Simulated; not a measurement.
Start from Ge$_{2}$Sb$_{2}$Te$_{5}$ (space group P-3m1, No. 164; a = 4.233 Å, c = 17.441 Å).

(Cell as relaxed with PBE-D3(BJ). The layers follow the Petrov stacking, with Ge next to the van der Waals gap and Sb inside the block; the Kooi stacking, with Ge and Sb swapped, is usually found lower in energy and was not run here.)

Levels (PAW): PBE-D3(BJ) (420 eV, no spin-orbit coupling); r2SCAN+rVV10 (500 eV, no SOC).

Each level relaxes its own structure.

| quantity | PBE-D3(BJ) | r2SCAN+rVV10 |
|---|---|---|
| volume per atom | 30.07 Å³ | 30.22 Å³ |
| lattice parameter a | 4.233 Å | 4.213 Å |
| lattice parameter c | 17.441 Å | 17.689 Å |
| band gap | zero | zero |

PBE-D3(BJ)'s volume per atom lies 0.15 Å³ below r2SCAN+rVV10's (0.5 %); PBE-D3(BJ)'s lattice parameter a lies 0.0195 Å above r2SCAN+rVV10's (0.5 %); PBE-D3(BJ)'s lattice parameter c lies 0.248 Å below r2SCAN+rVV10's (1.4 %); the two agree on the band gap. Neither level is exact; r2SCAN+rVV10 is the comparison here, not a measurement.

Spin-orbit coupling, missing from the scalar runs, can matter with Sb and Te. No phonon test of stability was made. The final runs are not spin-polarised. The D3 term's C6 switches between coordination references near this geometry, which can add small steps to energies. The zero gap belongs to the Petrov stacking and can change with the stacking and the level of theory.
